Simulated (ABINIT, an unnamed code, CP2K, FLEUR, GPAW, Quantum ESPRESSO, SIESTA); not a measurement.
## One structure in several programs: HgI (I4/mmm, 4 atoms in the cell)

Self-consistent single point.

```xyz
4
Lattice="-2.5352 2.5352 5.8858 2.5352 -2.5352 5.8858 2.5352 2.5352 -5.8858" Properties=species:S:1:pos:R:3 pbc="T T T"
Hg     0.0000     0.0000    10.4584
Hg     0.0000     0.0000     1.3132
I      0.0000     0.0000     7.7036
I      0.0000     0.0000     4.0681
```

All programs got the same cell, k-point mesh and kind of occupations (in the unnamed code's words: kpoints.mp_grid.grid = 5 5 5; scf.occupations.method = fermi_dirac; scf.occupations.width = 0.02 eV); potentials, basis and cutoffs are each program's usual ones.

```csv
code,model,pressure (GPa),largest force (eV/Å),gap on the mesh (eV),k-points,cutoff
unnamed code,"LDA (PW92), PAW files made with PBE",-2.78,0.166,1.793,18,420 eV
SIESTA,"LDA PW92, numerical atomic orbitals DZP, PseudoDojo LDA standard norm-conserving potentials (rewritten from UPF to PSML)",-7.36,0.389,2.070,63,grid 300 Ry
GPAW,"LDA (Perdew-Wang 92), GPAW PAW datasets LDA (gpaw-data 1.0.1)",-2.52,0.105,1.844,18,550 eV
ABINIT,"LDA (PW92), PAW (JTH v2.0 LDA PAW)",-2.65,0.102,1.766,18,42 Ry
CP2K,"LDA (Pade form), GPW, DZVP-MOLOPT-SR-GTH basis, GTH-PADE potentials (GTH_POTENTIALS)",-2.09,0.010,1.759,63,grid 500 Ry
Quantum ESPRESSO,"LDA (PZ), GBRV 1.5 ultrasoft (LDA) pseudopotentials",-2.75,0.155,1.786,18,40 Ry
FLEUR,"LDA (Perdew-Zunger), all-electron FLAPW (FLEUR), scalar-relativistic valence",–,0.151,1.794,18,Kmax 4.4 1/bohr
```

Size of the force on each atom (eV/Å):

```
code                Hg1    Hg2     I3     I4
----------------  -----  -----  -----  -----
unnamed           0.042  0.042  0.166  0.166
SIESTA            0.389  0.389  0.004  0.004
GPAW              0.020  0.020  0.105  0.105
ABINIT            0.032  0.032  0.102  0.102
CP2K              0.010  0.010  0.002  0.002
Quantum ESPRESSO  0.038  0.038  0.155  0.155
FLEUR             0.039  0.039  0.151  0.151
```

A dash marks a value that a program does not give, or that is left out as unsure.

Gaps are read on the mesh. Another mesh or the band path gives a smaller gap, so these values are not converged in the mesh.

The spread over the programs that give each value: pressure within 5.27 GPa; largest force within 0.379 eV/Å; gap on the mesh within 0.311 eV.

The starting cell comes from a database of computed structures (which also holds hypothetical and non-ambient phases and stackings), without a prior relaxation at this level. On the unnamed code's run: Spin-orbit coupling is off. Another mesh or the band path of this cell gives a smaller gap, so this value is not converged in the mesh.

Problem. Why do the programs differ, and what cannot be compared?

Solution. Differences of this kind can come from the potentials, where these differ, and from what each basis and cutoff leave unconverged. The valence holds different numbers of electrons (unnamed code 74, SIESTA 54, GPAW 50, ABINIT 38, CP2K 38, Quantum ESPRESSO 38, FLEUR 70). The zero of total energies and Fermi levels follows the potentials and each program's conventions, so they are not compared here. SIESTA and CP2K use small atom-centred bases, whose incompleteness enters pressures, forces and empty levels differently from a plane-wave cutoff. FLEUR treats all electrons, but the usual bases taken here (sphere radii, linearisation, local orbitals, empty states) were not tested for convergence, so the values are no reference for the others. The unnamed code's pressure is given at a fixed set of plane waves, as the other plane-wave codes print theirs. The pressure of SIESTA (cutoff grid 300 Ry) stands apart; its basis, cutoff or potentials may be behind it, which these runs do not show. The same LDA comes in different parametrisations, which differ slightly. The programs reduce the same mesh by symmetry to different extents, which changes the work and not the result.

Keys are those of the unnamed code.
